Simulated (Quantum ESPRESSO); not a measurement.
Quantum ESPRESSO run on CuNiO₂ (C2/m, 4 atoms in the cell): self-consistent single point.

Method of the run: LDA (PZ), GBRV 1.5 ultrasoft (LDA) pseudopotentials (plane waves; Quantum ESPRESSO).

The change in words: lattice scaled by 0.98. Reference geometry:
```
CuNiO2
1.0
    2.70601    -1.41131     0.00000
    2.70601     1.41131     0.00000
   -2.68483     0.00000     4.92926
Cu Ni O
1 1 2
Direct
  0.00000   0.00000   0.00000
  0.00000   0.00000   0.50000
  0.57092   0.57092   0.26870
  0.42908   0.42908   0.73130
```
Moments meant for the start (each program seeds them in its own way; μB, in the order of the atoms Cu Ni O O): 1.0 2.0 0.0 0.0.

Reference input (self-consistent single point, DFT, LDA (PZ), plane waves, GBRV 1.5 ultrasoft (LDA) pseudopotentials): ecutwfc = 50 Ry; ecutrho = 400 Ry; occupations = smearing; smearing = fd; degauss = 0.0099958 Ry; nspin = 2; potentials = {Cu: cu_lda_v1.2.uspp.F.UPF, Ni: ni_lda_v1.4.uspp.F.UPF, O: o_lda_v1.2.uspp.F.UPF}; K_POINTS = automatic 8 8 4 0 0 0; conv_thr = 1e-10 Ry; mixing_beta = 0.4. This run's input differs from it in these lines:

```diff
@@ -30,5 +30,5 @@
 Cu    0.000000000    0.000000000    0.000000000
-Ni   -2.536794806    0.000000000    4.657470974
-O     4.475666282    0.000000000    2.502924902
-O     0.677991025    0.000000000    6.812017047
+Ni   -2.486058494    0.000000000    4.564321649
+O     4.386153741    0.000000000    2.452866454
+O     0.664432234    0.000000000    6.675776844
 K_POINTS automatic
@@ -36,5 +36,5 @@
 CELL_PARAMETERS angstrom
-   2.706013000    -1.411309000     0.000000000
-   2.706013000     1.411309000     0.000000000
-  -2.684828000     0.000000000     4.929255000
+   2.651893000    -1.383083000     0.000000000
+   2.651893000     1.383083000     0.000000000
+  -2.631131000     0.000000000     4.830670000
```

Log, with long lists cut:

```
     Self-consistent Calculation

     iteration #  1     ecut=    50.00 Ry     beta= 0.40

     total energy              =    -795.57024594 Ry
     estimated scf accuracy    <      33.87083333 Ry

     total magnetization       =     2.75 Bohr mag/cell
     absolute magnetization    =     2.84 Bohr mag/cell

     iteration #  2     ecut=    50.00 Ry     beta= 0.40

     total energy              =    -809.10493504 Ry
     estimated scf accuracy    <      28.73818387 Ry

     total magnetization       =     0.19 Bohr mag/cell
     absolute magnetization    =     0.26 Bohr mag/cell

     iteration #  3     ecut=    50.00 Ry     beta= 0.40

   [... lines left out ...]

     iteration # 21     ecut=    50.00 Ry     beta= 0.40

     total energy              =    -811.20295428 Ry
     estimated scf accuracy    <          5.4E-10 Ry

     total magnetization       =     0.92 Bohr mag/cell
     absolute magnetization    =     1.27 Bohr mag/cell

     iteration # 22     ecut=    50.00 Ry     beta= 0.40

     Magnetic moment per site  (integrated on atomic sphere of radius R)
     atom   1 (R=0.266)  charge= 16.4199  magn= -0.1452
     atom   2 (R=0.277)  charge= 15.5173  magn=  0.8975
     atom   3 (R=0.266)  charge=  5.2811  magn=  0.0673
     atom   4 (R=0.266)  charge=  5.2811  magn=  0.0673
     End of self-consistent calculation

     Number of k-points >= 100: set verbosity='high' to print the bands.

     the Fermi energy is    14.2793 ev

!    total energy              =    -811.20295428 Ry
     estimated scf accuracy    <          7.2E-11 Ry
     smearing contrib. (-TS)   =      -0.00905619 Ry
     internal energy E=F+TS    =    -811.19389809 Ry

     total magnetization       =     0.92 Bohr mag/cell
     absolute magnetization    =     1.27 Bohr mag/cell

     convergence has been achieved in  22 iterations

     Forces acting on atoms (cartesian axes, Ry/au):

     atom    1 type  1   force =     0.00000000    0.00000000    0.00000000
     atom    2 type  2   force =     0.00000000    0.00000000    0.00000000
     atom    3 type  3   force =     0.00907242    0.00000000    0.03263600
   [... lines left out ...]

     Total force =     0.047904     Total SCF correction =     0.000012

          total   stress  (Ry/bohr**3)                   (kbar)     P=       20.80
  -0.00025446   0.00000000  -0.00019387          -37.43        0.00      -28.52
   0.00000000   0.00040369   0.00000000            0.00       59.38        0.00
  -0.00019387   0.00000000   0.00027490          -28.52        0.00       40.44

   JOB DONE.
```

The run converged in 22 iterations. Against the reference run the free energy falls by 13.4 meV/atom, the pressure goes from -10.76 to 2.08 GPa, the largest force goes from 0.755 to 0.871 eV/Å and the size of the net moment moves little (0.24 to 0.23 μB/atom).

The starting cell comes from a database of computed structures (which also holds hypothetical and non-ambient phases and stackings), without a prior relaxation at this level. Its lattice was rescaled by a random factor within 2.5 % of one. For this run, on top of that: lattice scaled by 0.98. Cu and Ni both started with moments, set parallel; the small Cu moment ended opposite to that of Ni. Orders that need a larger cell, such as Ni moments alternating from cell to cell, were not tried.

Cost on one core of a shared machine: roughly 2 min.
